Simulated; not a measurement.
Subject: the energy of the reaction as written. Reaction: cell B + 1/2 O2 (gas) → cell A. A negative value means that the right-hand side lies lower.

Cell A: a periodic cell of Al2O3 (corundum, R-3c) with one oxygen interstitial, the extra O forming an O–O pair with a lattice O (a split interstitial), composition Al48O73, its in-plane vectors held at the host's and its third vector relaxed; spin state with PBE: run without spin, k-point mesh 3×3×2.
```xyz
121
Lattice="9.6175 0.0000 0.0078 -4.8087 8.3290 -0.0080 0.0107 -0.0064 13.1651" Properties=species:S:1:pos:R:3 pbc="T T T"
Al     0.0050     0.0053     1.9430
Al     0.0120    -0.0032    11.2235
Al     4.8055     8.3287     4.6396
Al     0.0229     0.0040     8.5484
O      0.9422     1.3906     7.6857
O      1.4743     2.7506     5.4627
O      3.1447     0.1217     7.6881
O     -0.7499     4.0353     5.5048
O      3.1473     2.6752     7.6746
O     -0.7331     1.4965     5.4840
Al     2.4068     1.3880     6.3374
Al     2.4045     1.3832     2.4362
Al     2.4197     1.3894     9.0253
Al     2.4158     1.3817    12.9143
O     -1.4616     2.7723    12.0664
O      1.4879    -0.0002     9.8783
O      0.7473     1.4971    12.0670
O     -0.7244     1.2758     9.8780
O      0.7481     4.0491    12.0667
O      1.6844     2.8831     9.8856
Al     0.0108     2.7736    10.7252
Al    -0.0008     2.7730     6.8371
Al     0.0015     2.7791     0.2428
Al     0.0068     2.7693     4.1311
O     -1.4850     8.3377     3.2829
O      3.8784     1.3901     1.0915
O     -1.6621     2.8944     3.2827
O      1.6768     2.6545     1.0815
O      0.7369     1.2659     3.2820
O      1.6693     0.1114     1.0922
Al    -2.4014     4.1737     1.9423
Al    -2.3960     4.1595    11.2188
Al    -2.3964     4.1617     4.6307
Al    -2.3998     4.1569     8.5325
O     -1.4925     5.5686     7.6827
O     -1.0036     6.9878     5.4955
O      0.6863     4.2477     7.7471
O     -3.1663     8.2272     5.4861
O      0.7467     6.8126     7.6479
O     -3.1426     5.6634     5.4774
Al    -0.1115     5.5724     6.3606
Al     0.0053     5.5467     2.4221
Al     0.0093     5.5339     9.0365
Al     0.0059     5.5535    12.9070
O     -3.8660     6.9380    12.0669
O     -0.9350     4.1622     9.8870
O     -1.6603     5.6634    12.0577
O     -3.1308     5.4366     9.8769
O     -1.6568     8.2133    12.0529
O     -0.7225     7.0475     9.8614
Al    -2.3912     6.9387    10.7190
Al    -2.4314     6.9694     6.8240
Al    -2.4074     6.9405     0.2354
Al    -2.4137     6.9490     4.1387
O      0.9398     4.1021     3.2213
O      1.4748     5.5569     1.0877
O     -4.0803     7.0516     3.2872
O     -0.7441     6.8291     1.0694
O     -1.6524     5.4467     3.2930
O     -0.7400     4.2834     1.0830
Al     4.8023     0.0058     1.9253
Al     4.8214    -0.0030    11.2145
Al     4.7984     0.0028     4.6343
Al     4.8177    -0.0097     8.5266
O      5.7516     1.3751     7.6809
O      6.3127     2.7553     5.4824
O      7.9726     0.1199     7.7045
O      4.1580     4.0081     5.4731
O      7.9495     2.6540     7.6940
O      4.0807     1.4933     5.4904
Al     7.2232     1.3802     6.3365
Al     7.2143     1.4053     2.4277
Al     7.2243     1.3899     9.0330
Al     7.2240     1.3854    12.9169
O      3.3503     2.7705    12.0755
O      6.2943    -0.0093     9.8706
O      5.5569     1.4978    12.0661
O      4.0868     1.2701     9.8735
O      5.5565     4.0487    12.0802
O      6.4837     2.8843     9.8839
Al     4.8187     2.7680    10.7325
Al     4.8292     2.7673     6.8303
Al     4.8092     2.7818     0.2490
Al     4.8568     2.7619     4.1446
O      8.1486     0.0183     3.2794
O      8.6894     1.3937     1.0981
O      3.1736     2.8752     3.2854
O      6.4782     2.6719     1.0977
O      5.5561     1.2812     3.2878
O      6.4794     0.1284     1.0814
Al     2.3923     4.1583     1.9318
Al     2.4221     4.1586    11.2257
Al     2.4867     4.0721     4.6078
Al     2.4048     4.1599     8.5460
O      3.4091     5.5625     7.7798
O      3.8696     6.9415     5.4887
O      5.5673     4.2660     7.6856
O      1.6815     8.2053     5.4795
O      5.5535     6.8348     7.6884
O      1.1410     5.8402     4.9911
Al     4.8258     5.5402     6.3420
Al     4.8050     5.5503     2.4495
Al     4.8260     5.5446     9.0507
Al     4.8196     5.5508    12.9259
O      0.9433     6.9388    12.0587
O      3.8908     4.1532     9.8993
O      3.1530     5.6632    12.0744
O      1.6793     5.4383     9.8805
O      3.1522     8.2133    12.0664
O      4.0935     7.0584     9.8945
Al     2.4193     6.9390    10.7270
Al     2.4742     6.9483     6.9000
Al     2.4044     6.9478     0.2405
Al     2.3846     6.9996     4.0678
O      5.7555     4.1674     3.2880
O      6.2787     5.5574     1.1020
O      0.7167     7.1172     3.1896
O      4.0667     6.8295     1.1052
O      3.1313     5.4361     3.3201
O      4.0689     4.2813     1.1065
O      2.0914     5.2901     5.9776
```

Cell B: the defect-free host, Al2O3 (corundum, R-3c), composition Al48O72, 3.87 g/cm³, with a, b and their angle held at the values relaxed with PBE; spin state with PBE: run without spin, k-point mesh 3×3×2.
```yaml
crystal:
  lattice:
    - [9.61749, 0.00000, 0.00000]
    - [-4.80874, 8.32899, 0.00000]
    - [0.00000, 0.00000, 13.12345]
  atoms:
    - { symbol: Al, position: [0.00000, 0.00000, 0.14790] }
    - { symbol: Al, position: [0.00000, 0.00000, 0.85210] }
    - { symbol: Al, position: [0.00000, 0.00000, 0.35210] }
    - { symbol: Al, position: [0.00000, 0.00000, 0.64790] }
    - { symbol: O, position: [0.18026, 0.16667, 0.58333] }
    - { symbol: O, position: [0.31974, 0.33333, 0.41667] }
    - { symbol: O, position: [0.33333, 0.01360, 0.58333] }
    - { symbol: O, position: [0.16667, 0.48640, 0.41667] }
    - { symbol: O, position: [0.48640, 0.31974, 0.58333] }
    - { symbol: O, position: [0.01360, 0.18026, 0.41667] }
    - { symbol: Al, position: [0.33333, 0.16667, 0.48123] }
    - { symbol: Al, position: [0.33333, 0.16667, 0.18543] }
    - { symbol: Al, position: [0.33333, 0.16667, 0.68543] }
    - { symbol: Al, position: [0.33333, 0.16667, 0.98123] }
    - { symbol: O, position: [0.01360, 0.33333, 0.91667] }
    - { symbol: O, position: [0.15307, 0.00000, 0.75000] }
    - { symbol: O, position: [0.16667, 0.18026, 0.91667] }
    - { symbol: O, position: [0.00000, 0.15307, 0.75000] }
    - { symbol: O, position: [0.31974, 0.48640, 0.91667] }
    - { symbol: O, position: [0.34693, 0.34693, 0.75000] }
    - { symbol: Al, position: [0.16667, 0.33333, 0.81457] }
    - { symbol: Al, position: [0.16667, 0.33333, 0.51877] }
    - { symbol: Al, position: [0.16667, 0.33333, 0.01877] }
    - { symbol: Al, position: [0.16667, 0.33333, 0.31457] }
    - { symbol: O, position: [0.34693, 0.00000, 0.25000] }
    - { symbol: O, position: [0.48640, 0.16667, 0.08333] }
    - { symbol: O, position: [0.00000, 0.34693, 0.25000] }
    - { symbol: O, position: [0.33333, 0.31974, 0.08333] }
    - { symbol: O, position: [0.15307, 0.15307, 0.25000] }
    - { symbol: O, position: [0.18026, 0.01360, 0.08333] }
    - { symbol: Al, position: [0.00000, 0.50000, 0.14790] }
    - { symbol: Al, position: [0.00000, 0.50000, 0.85210] }
    - { symbol: Al, position: [0.00000, 0.50000, 0.35210] }
    - { symbol: Al, position: [0.00000, 0.50000, 0.64790] }
    - { symbol: O, position: [0.18026, 0.66667, 0.58333] }
    - { symbol: O, position: [0.31974, 0.83333, 0.41667] }
    - { symbol: O, position: [0.33333, 0.51360, 0.58333] }
    - { symbol: O, position: [0.16667, 0.98640, 0.41667] }
    - { symbol: O, position: [0.48640, 0.81974, 0.58333] }
    - { symbol: O, position: [0.01360, 0.68026, 0.41667] }
    - { symbol: Al, position: [0.33333, 0.66667, 0.48123] }
    - { symbol: Al, position: [0.33333, 0.66667, 0.18543] }
    - { symbol: Al, position: [0.33333, 0.66667, 0.68543] }
    - { symbol: Al, position: [0.33333, 0.66667, 0.98123] }
    - { symbol: O, position: [0.01360, 0.83333, 0.91667] }
    - { symbol: O, position: [0.15307, 0.50000, 0.75000] }
    - { symbol: O, position: [0.16667, 0.68026, 0.91667] }
    - { symbol: O, position: [0.00000, 0.65307, 0.75000] }
    - { symbol: O, position: [0.31974, 0.98640, 0.91667] }
    - { symbol: O, position: [0.34693, 0.84693, 0.75000] }
    - { symbol: Al, position: [0.16667, 0.83333, 0.81457] }
    - { symbol: Al, position: [0.16667, 0.83333, 0.51877] }
    - { symbol: Al, position: [0.16667, 0.83333, 0.01877] }
    - { symbol: Al, position: [0.16667, 0.83333, 0.31457] }
    - { symbol: O, position: [0.34693, 0.50000, 0.25000] }
    - { symbol: O, position: [0.48640, 0.66667, 0.08333] }
    - { symbol: O, position: [0.00000, 0.84693, 0.25000] }
    - { symbol: O, position: [0.33333, 0.81974, 0.08333] }
    - { symbol: O, position: [0.15307, 0.65307, 0.25000] }
    - { symbol: O, position: [0.18026, 0.51360, 0.08333] }
    - { symbol: Al, position: [0.50000, 0.00000, 0.14790] }
    - { symbol: Al, position: [0.50000, 0.00000, 0.85210] }
    - { symbol: Al, position: [0.50000, 0.00000, 0.35210] }
    - { symbol: Al, position: [0.50000, 0.00000, 0.64790] }
    - { symbol: O, position: [0.68026, 0.16667, 0.58333] }
    - { symbol: O, position: [0.81974, 0.33333, 0.41667] }
    - { symbol: O, position: [0.83333, 0.01360, 0.58333] }
    - { symbol: O, position: [0.66667, 0.48640, 0.41667] }
    - { symbol: O, position: [0.98640, 0.31974, 0.58333] }
    - { symbol: O, position: [0.51360, 0.18026, 0.41667] }
    - { symbol: Al, position: [0.83333, 0.16667, 0.48123] }
    - { symbol: Al, position: [0.83333, 0.16667, 0.18543] }
    - { symbol: Al, position: [0.83333, 0.16667, 0.68543] }
    - { symbol: Al, position: [0.83333, 0.16667, 0.98123] }
    - { symbol: O, position: [0.51360, 0.33333, 0.91667] }
    - { symbol: O, position: [0.65307, 0.00000, 0.75000] }
    - { symbol: O, position: [0.66667, 0.18026, 0.91667] }
    - { symbol: O, position: [0.50000, 0.15307, 0.75000] }
    - { symbol: O, position: [0.81974, 0.48640, 0.91667] }
    - { symbol: O, position: [0.84693, 0.34693, 0.75000] }
    - { symbol: Al, position: [0.66667, 0.33333, 0.81457] }
    - { symbol: Al, position: [0.66667, 0.33333, 0.51877] }
    - { symbol: Al, position: [0.66667, 0.33333, 0.01877] }
    - { symbol: Al, position: [0.66667, 0.33333, 0.31457] }
    - { symbol: O, position: [0.84693, 0.00000, 0.25000] }
    - { symbol: O, position: [0.98640, 0.16667, 0.08333] }
    - { symbol: O, position: [0.50000, 0.34693, 0.25000] }
    - { symbol: O, position: [0.83333, 0.31974, 0.08333] }
    - { symbol: O, position: [0.65307, 0.15307, 0.25000] }
    - { symbol: O, position: [0.68026, 0.01360, 0.08333] }
    - { symbol: Al, position: [0.50000, 0.50000, 0.14790] }
    - { symbol: Al, position: [0.50000, 0.50000, 0.85210] }
    - { symbol: Al, position: [0.50000, 0.50000, 0.35210] }
    - { symbol: Al, position: [0.50000, 0.50000, 0.64790] }
    - { symbol: O, position: [0.68026, 0.66667, 0.58333] }
    - { symbol: O, position: [0.81974, 0.83333, 0.41667] }
    - { symbol: O, position: [0.83333, 0.51360, 0.58333] }
    - { symbol: O, position: [0.66667, 0.98640, 0.41667] }
    - { symbol: O, position: [0.98640, 0.81974, 0.58333] }
    - { symbol: O, position: [0.51360, 0.68026, 0.41667] }
    - { symbol: Al, position: [0.83333, 0.66667, 0.48123] }
    - { symbol: Al, position: [0.83333, 0.66667, 0.18543] }
    - { symbol: Al, position: [0.83333, 0.66667, 0.68543] }
    - { symbol: Al, position: [0.83333, 0.66667, 0.98123] }
    - { symbol: O, position: [0.51360, 0.83333, 0.91667] }
    - { symbol: O, position: [0.65307, 0.50000, 0.75000] }
    - { symbol: O, position: [0.66667, 0.68026, 0.91667] }
    - { symbol: O, position: [0.50000, 0.65307, 0.75000] }
    - { symbol: O, position: [0.81974, 0.98640, 0.91667] }
    - { symbol: O, position: [0.84693, 0.84693, 0.75000] }
    - { symbol: Al, position: [0.66667, 0.83333, 0.81457] }
    - { symbol: Al, position: [0.66667, 0.83333, 0.51877] }
    - { symbol: Al, position: [0.66667, 0.83333, 0.01877] }
    - { symbol: Al, position: [0.66667, 0.83333, 0.31457] }
    - { symbol: O, position: [0.84693, 0.50000, 0.25000] }
    - { symbol: O, position: [0.98640, 0.66667, 0.08333] }
    - { symbol: O, position: [0.50000, 0.84693, 0.25000] }
    - { symbol: O, position: [0.83333, 0.81974, 0.08333] }
    - { symbol: O, position: [0.65307, 0.65307, 0.25000] }
    - { symbol: O, position: [0.68026, 0.51360, 0.08333] }
```

Reference: an isolated O2 molecule (triplet) in a box of 11 × 11 × 13 Å.

Computed with an electronic-structure code (plane waves, PAW), the program's default PAW set, cutoff 420 eV, 500 eV for r2SCAN. The structures are at rest with PBE, within the held lattices; other levels are single points on them. HSE06 runs on coarser k-point meshes, mended by the PBE difference between the two meshes. Neutral cells; Fermi-Dirac smearing of at most 0.05 eV in the solids, energies taken to zero width. The lattices are those relaxed with PBE or held as stated, so at other levels the solids can be strained, which adds to the spread. Larger cells are relaxed from a start prepared with the learned potential CHGNet, on a coarser mesh till forces fall under 0.03 eV/Å, which some starts already meet. A dispersion term (D3(BJ), or D4 for r2SCAN) was computed beside these levels and is taken off wherever the name lacks it. The PAW files were made for PBE and serve at the other functionals too. Space groups of crystals are read within 0.01 Å. Static lattices, no vibrational contributions. No structure search was made; lower ones may exist. Values are for these cell sizes. Cell A has symmetry C2 within 0.02 Å and got no random move, so less symmetric positions, which may lie lower, weren't tried. Cell B has symmetry R-3c within 0.02 Å and got no random move, so less symmetric positions, which may lie lower, weren't tried.

Question: Give the value at the level PBE.

Answer: 3.73 eV, for cell B + 1/2 O2 (gas) → cell A.

Question: What do the other levels give, and how wide is the spread?

Answer: 
```csv
Functional,value (eV),less PBE
r2SCAN,3.72,-0.01
HSE06,3.84,0.11
```

The levels shown span 0.12 eV, from r2SCAN (3.72) to HSE06 (3.84).

The program is a code for electronic structure.
